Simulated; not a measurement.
A thermal frame of MoTe2 (2H layers), cell Te48Mo24, started from the crystal [in the run: it stayed crystalline; mean temperature 287 K (target 300 K); density 7.83 g/cm³], from MD with PBE + D3(BJ), large-core Te at 300 K. The numbers are results of PBE + D3(BJ), large-core Te (plane waves, PAW), not measurements.

* **plane-wave cutoff**: 420 eV
* **k-points**: Γ only
* **Fermi-Dirac width**: 0.026 eV
* **spin**: not polarised; no spin-orbit coupling

A check of the k-sampling: on the last frame of the same run a denser mesh moved the PBE + D3(BJ), large-core Te forces by 0.068 eV/Å rms, the static pressure by -0.33 GPa and the free energy by -17 meV/atom.

```xyz
72
Lattice="10.5104 0.0000 0.0000 0.0000 12.1833 0.0000 0.0000 0.0000 13.9547" Properties=species:S:1:pos:R:3:forces:R:3 pbc="T T T"
Mo    1.7756    0.9333   10.4664  -0.375   0.038   0.468
Mo   -0.0485    2.0135    3.5599  -0.047  -0.914  -0.701
Mo    3.5118    4.1755   10.3862   0.170  -0.791   0.344
Mo    1.7683    4.9301    3.5736  -0.372  -0.385  -0.277
Te    1.7130    0.9622    5.3128   0.372  -0.565  -0.360
Te    0.0389    2.0116   12.2946   0.105   0.080  -0.099
Te    0.0003    1.8400    8.6423   0.891   1.538  -0.378
Te    1.7121    0.9687    1.7024  -0.038  -0.266   0.135
Te    3.5450    3.8306    5.3482  -0.294   0.553   0.121
Te    1.7370    5.0883   12.2750  -0.066  -0.704   0.141
Te    1.7569    5.0212    8.5459  -0.483   0.253   0.787
Te    0.0382    3.9766    1.6797  -0.416   0.291   0.312
Mo    1.6538    7.0728   10.5532   0.695  -0.274  -2.208
Mo   -0.0982    8.0019    3.5011   0.797  -0.542   0.137
Mo    3.4689   10.1928   10.6218   0.763   0.149  -1.284
Mo    1.8510   11.0236    3.4474  -0.239   0.363   0.955
Te    1.7774    6.9418    5.3201  -0.286   0.704  -0.180
Te    0.0286    8.1275   12.2685  -0.772   0.602   0.372
Te    0.0146    8.1154    8.5939   0.791   0.628  -0.234
Te    1.6903    6.9673    1.7457   0.292   0.138   0.061
Te    3.5886    9.9627    5.4314  -0.701   0.165  -0.787
Te    1.7454   11.1730   12.4144  -0.038   0.134  -0.289
Te    1.8567   11.1479    8.6270  -0.113  -0.318   0.172
Te    0.0840   10.0533    1.6443  -0.457  -0.052   0.233
Mo    5.3008    0.9994   10.5418   0.160  -0.010   0.344
Mo    3.4918    1.9226    3.4678   0.077  -0.550   1.177
Mo    6.9953    3.9785   10.4958   0.613   1.172  -0.165
Mo    5.1716    4.9562    3.4960   0.349  -0.082  -0.154
Te    5.2060    0.7201    5.3751   0.339   0.970  -0.914
Te    3.4827    2.1062   12.2135   0.240  -0.134   0.098
Te    3.5247    1.9269    8.6774   0.134   0.864   0.265
Te    5.2941    0.8666    1.8182   0.094   0.228  -0.682
Te    6.8962    4.0314    5.3744   0.643  -0.703  -0.564
Te    5.2878    5.0265   12.2954  -0.217  -0.100   0.234
Te    5.3788    5.0818    8.6118  -0.569  -0.049   0.441
Te    3.4017    3.9171    1.7199   0.566   0.246  -0.585
Mo    5.2518    7.0451   10.5555   0.204   0.333  -1.313
Mo    3.5469    8.0107    3.4929  -0.968   0.124   0.170
Mo    7.0535   10.1477   10.3778  -0.426   0.464   0.182
Mo    5.1895   10.9287    3.4756   1.024   0.453   1.081
Te    5.2187    6.9822    5.3013   0.014  -0.012   0.082
Te    3.4439    8.0969   12.2939   0.258  -0.241   0.476
Te    3.4540    8.0987    8.7819   0.083   0.159   0.271
Te    5.1557    6.9298    1.6316   0.214   0.126  -0.136
Te    7.0673   10.0031    5.2879  -0.327   0.116  -0.425
Te    5.3676   11.0836   12.3824  -0.247   0.495  -0.682
Te    5.2559   11.2395    8.7031  -0.322  -0.767   0.170
Te    3.5362   10.0151    1.6670  -0.310  -0.300  -0.787
Mo    8.8517    1.0119   10.4420  -1.506   0.331   0.707
Mo    7.0633    1.9168    3.5751  -0.342  -0.007   0.132
Mo   10.4798    4.0211   10.4615   1.567  -0.476  -0.099
Mo    8.7371    4.9767    3.5114   0.111   0.234  -0.244
Te    8.8253    0.8325    5.3834  -0.522   0.353  -0.624
Te    7.1393    2.0149   12.3217  -0.454  -0.246  -0.020
Te    6.9641    2.0028    8.6749   0.458  -0.104  -0.041
Te    8.7707    0.9683    1.6482  -0.114  -0.074   0.544
Te   10.4737    3.9921    5.3520  -0.112   0.153   0.284
Te    8.8109    5.2380   12.2174  -0.392  -0.930  -0.003
Te    8.8221    5.0699    8.7230  -0.742  -0.408  -0.958
Te    7.0237    4.0115    1.7013  -0.347  -0.537   0.283
Mo    8.8449    7.1786   10.3229  -1.398   0.485   1.204
Mo    6.9072    7.9854    3.4157   0.061  -0.054   0.892
Mo   10.6086   10.2140   10.4581  -0.364  -0.682  -0.277
Mo    8.7580   11.0710    3.4235   0.402   0.033   0.227
Te    8.5672    6.9645    5.2755   0.825   0.444   0.266
Te    7.0656    8.1571   12.1609   0.187  -0.360   0.521
Te    6.8791    8.1316    8.5670   0.557  -0.234   0.588
Te    8.7216    7.1278    1.6986  -0.135  -1.213  -0.661
Te   10.5678    9.9940    5.1723  -0.256   0.703   0.895
Te    8.7580   11.1697   12.1954   0.365  -0.226   0.434
Te    8.8116   11.2800    8.6079   0.067  -1.319   0.073
Te    6.9502    9.9927    1.6470   0.283   0.509  -0.148
```

The free energy on this k-sampling (on the code's own zero, not an all-electron total energy) comes out as -356358.9 eV. The static pressure (no kinetic part) is -0.17 GPa, the rms force component comes out as 0.552 eV/Å and the largest force is 2.33 eV/Å on atom 13. The Kohn-Sham gap at the supercell's Γ point comes out as 0.66 eV.
